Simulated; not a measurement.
Starting geometry of a relaxation of a model of amorphous Si21C12N19 on fcc Cu (111), as a machine-learned potential (CHGNet) left it. It is a model cell: composition and starting density were chosen by hand.

```
CELL_PARAMETERS angstrom
      7.70039     0.00000     0.00000
      0.00000     8.89165     0.00000
      0.00000     0.00000    19.15520
ATOMIC_POSITIONS crystal
  Cu 0.01423 0.13822 0.02117
  Cu 0.17449 0.38337 0.01506
  Cu 0.00252 0.64749 0.00717
  Cu 0.18488 0.88906 0.02005
  Cu 0.35024 0.13983 0.01398
  Cu 0.51242 0.38995 0.01299
  Cu 0.33362 0.62820 0.02142
  Cu 0.51401 0.89463 0.03335
  Cu 0.68657 0.14491 0.00753
  Cu 0.84178 0.39885 0.01438
  Cu 0.66292 0.64631 0.00010
  Cu 0.83990 0.88863 0.03380
  Cu 0.18269 0.06898 0.12662
  Cu 0.00692 0.32378 0.12411
  Cu 0.16621 0.57364 0.12236
  Cu 0.01303 0.82007 0.13769
  Cu 0.51286 0.07833 0.12828
  Cu 0.34253 0.32609 0.12213
  Cu 0.51400 0.57546 0.11970
  Cu 0.34397 0.81494 0.13975
  Cu 0.84081 0.07421 0.12910
  Cu 0.67725 0.32396 0.12140
  Cu 0.83910 0.58305 0.11558
  Cu 0.67313 0.82010 0.14449
  Cu 0.01188 0.00510 0.23679
  Cu 0.17811 0.25965 0.23151
  Cu 0.00893 0.51168 0.22923
  Cu 0.17923 0.75011 0.24921
  Cu 0.34744 0.00508 0.23818
  Cu 0.50916 0.26305 0.23236
  Cu 0.34201 0.51277 0.22818
  Cu 0.51112 0.74983 0.26002
  Cu 0.67463 0.01083 0.24201
  Cu 0.83839 0.25954 0.23250
  Cu 0.67672 0.51439 0.22483
  Cu 0.84159 0.75155 0.25256
  Cu 0.00865 0.18850 0.33589
  Cu 0.18636 0.44818 0.34092
  Cu 0.01455 0.68775 0.35963
  Cu 0.18097 0.93363 0.34552
  Cu 0.34068 0.18545 0.34057
  Cu 0.51202 0.45997 0.33476
  Cu 0.34085 0.69377 0.37337
  Cu 0.51169 0.94482 0.35389
  Cu 0.67039 0.19901 0.34557
  Cu 0.83407 0.45471 0.33320
  Cu 0.68850 0.70278 0.37509
  Cu 0.84405 0.94124 0.34750
  Si 0.91767 0.04141 0.55151
  Si 0.81140 0.14213 0.89684
  Si 0.48905 0.29035 0.43611
  Si 0.38339 0.53627 0.46975
  Si 0.11140 0.94831 0.81225
  Si 0.64988 0.55511 0.72318
  Si 0.21511 0.38439 0.75655
  Si 0.93373 0.64879 0.76738
  Si 0.64134 0.75103 0.85307
  Si 0.12136 0.40317 0.55924
  Si 0.18548 0.72942 0.57466
  Si 0.41786 0.15419 0.85675
  Si 0.12361 0.39054 0.89923
  Si 0.83701 0.39799 0.80067
  Si 0.98720 0.40073 0.42980
  Si 0.69721 0.14332 0.74254
  Si 0.14985 0.66889 0.89550
  Si 0.41628 0.77749 0.93381
  Si 0.77091 0.88423 0.67071
  Si 0.46935 0.88466 0.76589
  Si 0.88809 0.82791 0.92000
  C  0.16760 0.99055 0.66183
  C  0.99836 0.18643 0.43565
  C  0.95135 0.74364 0.55870
  C  0.71997 0.65248 0.47595
  C  0.25040 0.84006 0.65124
  C  0.06103 0.01776 0.72188
  C  0.87815 0.62554 0.51919
  C  0.42543 0.60907 0.69729
  C  0.11519 0.09823 0.60627
  C  0.62650 0.20206 0.50924
  C  0.35496 0.76281 0.69989
  C  0.72707 0.57931 0.81475
  N  0.63904 0.13608 0.83405
  N  0.91898 0.30466 0.87114
  N  0.29373 0.31912 0.83636
  N  0.26430 0.55060 0.55082
  N  0.98638 0.06559 0.46833
  N  0.32749 0.99622 0.81893
  N  0.88862 0.04205 0.70997
  N  0.33909 0.48630 0.70235
  N  0.14850 0.24166 0.60600
  N  0.58953 0.99123 0.70213
  N  0.81143 0.70223 0.69418
  N  0.57736 0.61078 0.50060
  N  0.84309 0.86780 0.57916
  N  0.96204 0.99562 0.87795
  N  0.08408 0.75361 0.81272
  N  0.71450 0.33295 0.72834
  N  0.93554 0.47324 0.51722
  N  0.72132 0.14762 0.55279
  N  0.02151 0.47184 0.75870
```

Method: PBE, scalar-relativistic without spin-orbit coupling (plane waves to 420 eV, PAW). Sampling: a 2×2×1 Γ-centred mesh; Fermi-Dirac width 0.1 eV; no spin polarisation, though the count of electrons is odd. The cell may change along c alone.

Neighbours within Cu-Cu 2.90 Å, Cu-Si 2.67 Å, Cu-C 2.29 Å, Cu-N 2.44 Å, Si-Si 2.60 Å, Si-C 2.19 Å, Si-N 2.10 Å, C-C 1.78 Å, C-N 1.72 Å, N-N 1.70 Å count as bonded. Two cations that share two anions don't count as bonded, nor two that share one unless they lie closer than Cu-Cu 2.82 Å, Cu-Si 2.60 Å, Cu-C 2.23 Å, Si-Si 2.38 Å, Si-C 2.00 Å, C-C 1.63 Å.

Question: What does the relaxation do?

Answer: The energy falls by 61 meV/atom in 49 steps, and the largest force component goes from 2.05 to 0.011 eV/Å. The run converged. The volume changes by -1.0 %, to 1298.1 Å³ (the energy change holds a step of up to some meV/atom where a fresh plane-wave basis is taken at the new cell). Stress components of up to 3.5 GPa stay. Mean coordination at one set of cut-offs (metal atoms count anions alone where O, N, F or Cl are present; crystal and film together): Si 4.10 to 4.29, C 3.00 to 3.25, N 2.74 to 2.79.

Question: Which 6 atoms move most, and how (Å, apart from the cell's own change and a common shift)?

Answer: 
```json
[
 {"atom": "Si66", "dx": "0.32", "dy": "-1.52", "dz": "-0.10"},
 {"atom": "C71", "dx": "0.76", "dy": "-1.04", "dz": "-0.34"},
 {"atom": "Si63", "dx": "-1.05", "dy": "-0.33", "dz": "0.53"},
 {"atom": "Si58", "dx": "0.84", "dy": "-0.44", "dz": "-0.52"},
 {"atom": "Si59", "dx": "0.34", "dy": "-0.80", "dz": "0.64"},
 {"atom": "C73", "dx": "0.38", "dy": "-0.85", "dz": "0.39"}
]
```
